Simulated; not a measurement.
For NaIO3 (Pnma, No. 62), PBEsol (PAW) gives:

- equilibrium volume per atom = 14.51 Å³/atom
- formation enthalpy = -0.941 eV/atom

Task: What does r²SCAN (plane waves, PAW) give for the same quantities?

Result: 
- equilibrium volume per atom: 14.78 Å³/atom (grows by 1.9 %)
- formation enthalpy: -0.956 eV/atom (moves by -0.015 eV/atom)

For comparison: formation enthalpy -0.999 eV/atom (measured, 298 K, copied from a table, unchecked, no zero-point or thermal correction; as tabulated in the CRC Handbook).

Changes are worked out from the printed values.

Unless a cell is named, each level is at its own relaxed cell (PBEsol 14.51, r²SCAN 14.78 Å³/atom).

Levels without +SOC leave out spin–orbit coupling, which shifts energies and cells of such heavy elements.

Caveats: the relaxation could not lower the start's symmetry, so the cell can be a saddle point above a distorted one (PBEsol, r²SCAN). The program's density-functional and Hartree–Fock values are scalar-relativistic unless marked +SOC, with PAW data made under PBE.

The program is a quantum-chemistry and plane-wave code.
